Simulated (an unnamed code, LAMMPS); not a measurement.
Crystalline Si, 1000 atoms, one frame of classical dynamics at 300 K, cell scaled from the potential's lattice parameter to the PBE one and held. Cell 27.35 × 27.35 × 27.35 Å, Si1000, 1000 atoms. Prepared with modified Tersoff potential of Kumagai et al. (Si.tersoff.mod) (LAMMPS): 30 ps at 300 K at fixed volume, last frame. The 60 atoms nearest one atom, with forces from PBE, support functions at accuracy medium on the grid of 420 eV (unnamed code) on the whole cell:

```csv
x (Å),y,z,Fx (eV/Å),Fy,Fz
0.000,0.000,0.000,-0.02,0.00,-0.06
-1.392,-1.281,1.347,-0.17,-0.30,0.27
1.358,1.376,1.291,0.63,-0.10,0.51
-1.392,1.396,-1.257,-0.11,-0.24,-0.46
1.340,-1.378,-1.363,-0.58,0.30,-0.03
2.672,0.014,-2.616,0.65,0.82,-0.68
-0.022,2.621,-2.693,0.55,0.66,-0.51
-2.638,-0.013,-2.723,0.13,0.21,0.36
-0.041,-2.704,2.673,0.78,0.46,0.02
-2.730,-2.670,-0.063,-0.15,0.47,0.29
2.692,-2.713,-0.106,0.07,-0.42,1.35
0.088,2.763,2.674,-0.96,0.04,0.36
-2.706,0.122,2.776,-0.09,0.12,-0.16
0.060,-2.740,-2.760,-0.18,-0.29,0.41
2.723,2.789,-0.041,0.08,0.29,0.51
2.759,0.026,2.761,-0.46,-0.12,-1.03
-2.788,2.783,0.030,-0.08,0.35,0.03
-1.212,-1.341,-4.056,-1.14,-0.06,-0.62
4.057,-1.334,1.274,0.48,0.03,0.57
-4.107,-1.232,-1.362,0.08,-0.29,0.04
-1.428,-4.053,-1.423,0.64,-0.43,-0.30
1.320,-4.136,1.332,0.81,0.64,0.13
1.421,-1.341,4.103,-0.84,-0.08,-0.22
1.310,4.134,-1.374,0.46,0.05,-0.83
4.122,1.466,-1.367,-0.22,-0.44,-0.08
-1.428,4.164,1.431,0.60,0.12,-0.40
1.477,1.365,-4.170,-0.60,0.37,0.71
-4.178,1.461,1.410,0.84,-0.50,-0.42
-1.298,1.458,4.218,-0.35,0.44,-1.06
0.078,-5.436,-0.138,-0.55,-0.64,-0.04
0.015,0.051,-5.460,-0.05,0.43,-0.41
0.016,0.062,5.483,0.54,-0.55,0.43
5.485,0.064,-0.039,0.16,-0.23,0.12
-0.009,5.527,-0.057,-0.25,-0.29,0.99
-5.532,0.128,-0.021,0.45,-0.26,0.29
-1.359,-4.011,4.030,0.17,-0.01,1.10
-4.007,1.277,-4.098,-0.43,0.88,-0.33
-4.066,-4.034,1.298,-0.16,0.48,0.53
4.036,-1.155,-4.116,0.62,-0.81,0.08
4.090,-4.011,-1.411,1.07,0.23,0.08
-1.363,4.047,-4.075,-0.09,-0.07,-0.35
-4.134,-1.264,4.054,0.53,-0.22,0.05
1.453,-4.041,-4.105,-0.79,0.00,-0.44
1.427,4.105,4.052,-0.36,0.60,0.37
4.042,1.324,4.156,0.90,0.65,0.09
4.059,4.138,1.453,0.12,0.04,-0.59
-4.114,4.119,-1.467,-0.13,0.04,0.74
-2.685,-5.330,2.679,-0.18,-1.08,-0.10
-2.728,-2.594,5.405,-0.23,-0.95,-0.40
-5.367,-2.637,-2.768,-0.57,-0.15,0.29
2.769,-5.347,-2.761,0.33,-1.16,-0.18
2.662,-2.604,-5.511,1.34,-0.48,0.37
-2.725,-2.699,-5.460,0.21,0.90,0.26
2.869,-5.357,2.766,-0.54,0.28,-0.41
-5.491,-2.657,2.719,0.49,-0.50,0.08
-5.380,2.853,2.762,-1.00,0.28,0.36
2.841,-2.625,5.458,-0.55,-0.52,0.78
5.559,-2.552,-2.728,-1.12,-0.28,-0.35
5.416,2.803,-2.783,0.66,0.34,-0.14
-2.748,5.437,-2.807,0.47,0.48,0.32
```
